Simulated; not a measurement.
Effect of tensor shear ε_xy = +0.57 % on KF

The parent structure is KF in the rock salt structure (space group Fm-3m, No. 225; a = 5.421 Å). Axes: x, y, z lie along the cube axes.

One thing is altered: tensor shear ε_xy = +0.57 % (engineering shear γ = 0.0114); the atoms relax in the strained cell.

Method: PBE (PAW, no spin-orbit coupling). Γ-centred 11×11×11 mesh, Fermi–Dirac width 0.05 eV.

The volume per atom remains 19.91 Å³ and the space group goes from Fm-3m (No. 225) to Immm (No. 71). The shortest interatomic distance is still 5.122 bohr and the energy stays essentially unchanged. The pressure (mean of the normal stresses, compression positive) is still 0.00 GPa and the band gap stays essentially unchanged (5.96 eV against 5.95 eV). The gap character stays direct at Γ and the electron mass stays 0.55 mₑ (at Γ). The valence-band top at Γ (three highest levels, from the VBM) goes from 0.00, 0.00, 0.00 eV to 0.00, -0.01, -0.01 eV and the stress (xx, yy, zz, yz, xz, xy; compression positive) amounts to (0.00, 0.00, 0.00, 0.00, 0.00, -0.16) GPa.

Final structure:

```
KF
1.0
    0.01545     2.71037     2.71037
    2.71037     0.01545     2.71037
    2.72582     2.72582     0.00000
K F
1 1
Direct
  0.00000   0.00000   0.00000
  0.50000   0.50000   0.50000
```

Effective masses come from finite differences of ±0.01 Å⁻¹. Whether these cells are dynamically stable was not tested. Labels are those of the standard path for the cell's own space group.
